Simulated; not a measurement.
Rh$_{3}$Sn$_{2}$S$_{2}$ (R-3m), the program with PBEsol, DFPT electron-phonon coupling, linearised Boltzmann equation: λ = 0.869, ħω_log = 15.2 meV.

### Question
Evaluate Tc = (ω_log/1.2) exp[−1.04(1+λ)/(λ − μ*(1+0.62λ))] at μ* = 0.12 and set it beside the Eliashberg results.

### Answer
ω_log = 176 K and the exponent is −2.84, so Tc ≈ 8.59 K. With Allen and Dynes's correction factors the run gives 9.05 K; the anisotropic Eliashberg equations give Tc 8.5 K (μ* referred to 23 meV).

A metal at this level (no band gap). The phonons are harmonic. Spin-orbit coupling is left out. Spin fluctuations, which work against superconductivity with these elements, are left out. Halving the electron mesh (20x20x20) moves λ by about 1.5 %, Tc by up to 4 %. Smearing 0.20 eV; phonons on a 3x3x3 q mesh, which this run doesn't test.

Computed structure with no diffraction record at hand here (it may be known, metastable or hypothetical): Rh3Sn2S2 (R-3m).
